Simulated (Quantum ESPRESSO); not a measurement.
Worked example: self-consistent single point of Mg14GaBi (P-6m2, 16 atoms in the cell) in Quantum ESPRESSO

Level of theory: PBEsol, PseudoDojo standard norm-conserving (PBESOL) pseudopotentials (plane waves; Quantum ESPRESSO).

Input as run:

```fortran
&control
  calculation = 'scf'
  prefix = 'Mg14GaBi'
  outdir = './tmp/'
  pseudo_dir = './'
  tprnfor = .true.
  tstress = .true.
/
&system
  ibrav = 4
  celldm(1) = 12.08619662
  celldm(3) = 1.6159319007
  nat = 16
  ntyp = 3
  ecutwfc = 85
  occupations = 'smearing'
  smearing = 'marzari-vanderbilt'
  degauss = 0.0073499
/
&electrons
  conv_thr = 1.0d-10
  mixing_beta = 0.7
/
ATOMIC_SPECIES
Mg    24.3050  Mg.upf
Ga    69.7230  Ga.upf
Bi   208.9804  Bi.upf
ATOMIC_POSITIONS crystal
Mg    0.99920000    0.49960000    0.00000000
Mg    0.50040000    0.00080000    0.00000000
Mg    0.50040000    0.49960000    0.00000000
Mg    0.99943000    0.49971500    0.50000000
Mg    0.50028500    0.00057000    0.50000000
Mg    0.50028500    0.49971500    0.50000000
Mg    0.16877000    0.83123000    0.24468000
Mg    0.66246000    0.83123000    0.75532000
Mg    0.16877000    0.33754000    0.24468000
Mg    0.16877000    0.83123000    0.75532000
Mg    0.66246000    0.83123000    0.24468000
Mg    0.16877000    0.33754000    0.75532000
Mg    0.66666667    0.33333333    0.25076000
Mg    0.66666667    0.33333333    0.74924000
Ga    0.00000000    0.00000000    0.00000000
Bi    0.00000000    0.00000000    0.50000000
K_POINTS automatic
3 3 2  0 0 0
```

Log, with long lists cut:

```
     G-vector sticks info
     --------------------
     sticks:   dense  smooth     PW     G-vecs:    dense   smooth      PW
     Sum        3427    3427    925               261481   261481   36923

     bravais-lattice index     =            4
     lattice parameter (alat)  =      12.0862  a.u.
     unit-cell volume          =    2470.7150 (a.u.)^3
     number of atoms/cell      =           16
     number of atomic types    =            3
     number of electrons       =       168.00
     number of Kohn-Sham states=          101
     kinetic-energy cutoff     =      85.0000  Ry
     charge density cutoff     =     340.0000  Ry
     scf convergence threshold =      1.0E-10
     mixing beta               =       0.7000
     number of iterations used =            8  plain     mixing
     Exchange-correlation= PBESOL
                           (   1   4  10   8   0   0   0)

     crystal axes: (cart. coord. in units of alat)
               a(1) = (   1.000000   0.000000   0.000000 )
               a(2) = (  -0.500000   0.866025   0.000000 )
               a(3) = (   0.000000   0.000000   1.615932 )

     reciprocal axes: (cart. coord. in units 2 pi/alat)
               b(1) = (  1.000000  0.577350 -0.000000 )
               b(2) = (  0.000000  1.154701  0.000000 )
               b(3) = (  0.000000 -0.000000  0.618838 )

     ./Mg.upf
     Pseudo is Norm-conserving, Zval = 10.0
     Using radial grid of 1510 points,  4 beta functions with:

     ./Ga.upf
     Pseudo is Norm-conserving + core correction, Zval = 13.0
     Using radial grid of 1902 points,  6 beta functions with:

     ./Bi.upf
     Pseudo is Norm-conserving + core correction, Zval = 15.0
     Using radial grid of 1474 points,  8 beta functions with:

     atomic species   valence    mass     pseudopotential
     Mg               10.00    24.30500     Mg( 1.00)
     Ga               13.00    69.72300     Ga( 1.00)
   [... lines left out ...]
        11        Mg     tau(  11) = (   0.2468450   0.7198663   0.3953862  )
        12        Mg     tau(  12) = (   0.0000000   0.2923182   1.2205457  )
        13        Mg     tau(  13) = (   0.5000000   0.2886751   0.4052111  )
        14        Mg     tau(  14) = (   0.5000000   0.2886751   1.2107208  )
        15        Ga     tau(  15) = (   0.0000000   0.0000000   0.0000000  )
        16        Bi     tau(  16) = (   0.0000000   0.0000000   0.8079660  )

     number of k points=     6  Marzari-Vanderbilt smearing, width (Ry)=  0.0073
                       cart. coord. in units 2pi/alat
        k(    1) = (   0.0000000   0.0000000   0.0000000), wk =   0.1111111
        k(    2) = (   0.0000000   0.0000000  -0.3094190), wk =   0.1111111
        k(    3) = (   0.0000000   0.3849002   0.0000000), wk =   0.6666667
        k(    4) = (   0.0000000   0.3849002  -0.3094190), wk =   0.6666667
        k(    5) = (   0.3333333   0.5773503   0.0000000), wk =   0.2222222
        k(    6) = (   0.3333333   0.5773503  -0.3094190), wk =   0.2222222

     Dense  grid:   261481 G-vectors     FFT dimensions: (  72,  72, 120)

     Initial potential from superposition of free atoms

     starting charge     167.9858, renormalised to     168.0000
     Self-consistent Calculation

     iteration #  1     ecut=    85.00 Ry     beta= 0.70
     Davidson diagonalization with overlap
     ethr =  1.00E-02,  avg # of iterations =  4.5

     Threshold (ethr) on eigenvalues was too large:
     Diagonalizing with lowered threshold

     Davidson diagonalization with overlap
     ethr =  1.10E-04,  avg # of iterations =  6.2

     total energy              =   -1976.58092450 Ry
     estimated scf accuracy    <       0.17741367 Ry

     iteration #  2     ecut=    85.00 Ry     beta= 0.70
     Davidson diagonalization with overlap
     ethr =  1.06E-04,  avg # of iterations =  6.2

     total energy              =   -1976.38372136 Ry
     estimated scf accuracy    <       2.64709058 Ry

     iteration #  3     ecut=    85.00 Ry     beta= 0.70
     Davidson diagonalization with overlap
     ethr =  1.06E-04,  avg # of iterations =  5.2

     total energy              =   -1976.64479832 Ry
     estimated scf accuracy    <       0.08086782 Ry

   [... 7 blocks of this kind left out ...]

     iteration # 11     ecut=    85.00 Ry     beta= 0.70
     Davidson diagonalization with overlap
     ethr =  2.44E-12,  avg # of iterations =  2.7

     total energy              =   -1976.65835691 Ry
     estimated scf accuracy    <          4.4E-10 Ry

     iteration # 12     ecut=    85.00 Ry     beta= 0.70
     Davidson diagonalization with overlap
     ethr =  2.64E-13,  avg # of iterations =  2.0
     End of self-consistent calculation

          k = 0.0000 0.0000 0.0000 ( 32631 PWs)   bands (ev):

   -69.4312 -69.4298 -69.4298 -69.3596 -69.3596 -69.3582 -69.3582 -69.3582
   -69.3582 -69.2064 -69.2050 -69.2050 -69.1106 -69.1106 -36.4115 -36.4115
   -36.4026 -36.3955 -36.3849 -36.3822 -36.3822 -36.3756 -36.3756 -36.3334
   -36.3331 -36.3259 -36.3259 -36.3256 -36.3256 -36.3220 -36.3214 -36.3204
   -36.3204 -36.3199 -36.3199 -36.3104 -36.3104 -36.3066 -36.3066 -36.3065
   -36.3065 -36.1763 -36.1763 -36.1749 -36.1726 -36.1726 -36.1677 -36.1665
   -36.1465 -36.1465 -36.0786 -36.0786 -36.0785 -36.0785 -36.0725 -36.0723
   -16.2218 -16.2123 -16.2123 -16.2056 -16.2056  -8.0503  -8.0463  -8.0463
    -8.0429  -8.0429  -4.7796  -0.7904   0.6547   1.5256   3.0052   3.0052
     3.3210   3.8615   4.2960   4.3044   4.3044   4.4532   4.4532   4.8150
     5.0845   5.3294   5.3294   5.3871   5.9560   6.0055   6.0055   6.0250
     6.0250   7.6688   8.3782   9.0334   9.0334   9.0861   9.0861   9.4076
     9.5879   9.5879   9.9538  10.1768  10.1768

          k = 0.0000 0.0000-0.3094 ( 32698 PWs)   bands (ev):

   -69.4312 -69.4298 -69.4298 -69.3596 -69.3596 -69.3582 -69.3582 -69.3582
   -69.3582 -69.2064 -69.2050 -69.2050 -69.1106 -69.1106 -36.4115 -36.4115
   -36.4026 -36.3955 -36.3849 -36.3822 -36.3822 -36.3756 -36.3756 -36.3334
   -36.3330 -36.3257 -36.3257 -36.3257 -36.3257 -36.3221 -36.3212 -36.3204
   -36.3204 -36.3199 -36.3199 -36.3105 -36.3103 -36.3066 -36.3066 -36.3065
   -36.3065 -36.1763 -36.1763 -36.1749 -36.1726 -36.1726 -36.1677 -36.1665
   -36.1465 -36.1465 -36.0786 -36.0786 -36.0785 -36.0785 -36.0724 -36.0724
   -16.2218 -16.2123 -16.2123 -16.2056 -16.2056  -8.0503  -8.0463  -8.0463
    -8.0429  -8.0429  -4.7786  -0.8683   0.9057   1.6458   2.9577   3.0415
     3.0415   3.1248   4.2536   4.2536   4.5712   4.5960   4.5960   4.6622
     4.6622   4.6635   5.5181   5.9142   7.0017   7.0017   7.1432   7.1432
     7.2990   7.3298   7.3298   7.3426   7.4102   7.4102   7.5951   7.6395
    11.0669  11.1365  11.6720  11.6720  12.1760

   [... 4 blocks of this kind left out ...]

     the Fermi energy is     6.3762 ev

   [... lines left out ...]
!    total energy              =   -1976.65835691 Ry
   [... lines left out ...]
     atom    4 type  1   force =     0.00040273    0.00023252    0.00000000
     atom    5 type  1   force =     0.00000000   -0.00046504    0.00000000
     atom    6 type  1   force =    -0.00040273    0.00023252   -0.00000000
     atom    7 type  1   force =    -0.00273116    0.00157683   -0.00382351
     atom    8 type  1   force =     0.00273116    0.00157683    0.00382351
     atom    9 type  1   force =    -0.00000000   -0.00315367   -0.00382351
     atom   10 type  1   force =    -0.00273116    0.00157683    0.00382351
     atom   11 type  1   force =     0.00273116    0.00157683   -0.00382351
     atom   12 type  1   force =     0.00000000   -0.00315367    0.00382351
     atom   13 type  1   force =     0.00000000    0.00000000   -0.00342987
     atom   14 type  1   force =     0.00000000    0.00000000    0.00342987
     atom   15 type  2   force =     0.00000000    0.00000000    0.00000000
     atom   16 type  3   force =     0.00000000    0.00000000    0.00000000

     Total force =     0.013327     Total SCF correction =     0.000028

          total   stress  (Ry/bohr**3)                   (kbar)     P=       -9.23
  -0.00003301  -0.00000000   0.00000000           -4.86       -0.00        0.00
  -0.00000000  -0.00003301   0.00000000           -0.00       -4.86        0.00
   0.00000000   0.00000000  -0.00012223            0.00        0.00      -17.98

   JOB DONE.
```

The run converged in 12 iterations.

The starting cell comes from a database of computed structures (which also holds hypothetical and non-ambient phases and stackings), without a prior relaxation at this level.

Cost on one core of a shared machine: roughly 9 min.
